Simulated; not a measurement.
# Mo under a change: x(W) = 0.5, 4 atoms, Fd-3m

The parent structure is Mo in the bcc (W type) structure (space group Im-3m, No. 229; a = 3.161 Å).

The other end (x = 1) is W in the bcc (W type) structure (space group Im-3m, No. 229): 16.13 Å³/atom, gap zero.

Perturbation: W replaces 50.0 % of the Mo, ordered in a cell of 4 atoms (starting symmetry Fd-3m) and fully relaxed.

Level of theory: PBE, without spin-orbit coupling, earlier PAW set. Settings: 13×13×13 k-points, 0.05 eV Fermi–Dirac smearing, for the changed cell.

- Volume per atom = 15.97 Å³ (base 15.79 Å³)
- Density = 14.54 g/cm³ (base 10.09 g/cm³)
- Band gap = zero (base zero)
- Mixing energy = 0.00 eV/atom (to 0.01 eV only: unlike meshes or grids)

Final structure:

```
MoW
1.0
    0.00000     3.17299     3.17299
    3.17299     0.00000     3.17299
    3.17299     3.17299     0.00000
W Mo
2 2
Direct
  0.25000   0.25000   0.25000
  0.00000   0.00000   0.00000
  0.75000   0.75000   0.75000
  0.50000   0.50000   0.50000
```

Cost of the whole job for the changed cell (relaxation, final SCF and bands): roughly 40 core-seconds.

Each cell is one ordered arrangement of few atoms, which overstates ordering effects compared with a random alloy. Whether these cells are dynamically stable was not tested. The final runs are not spin-polarised.
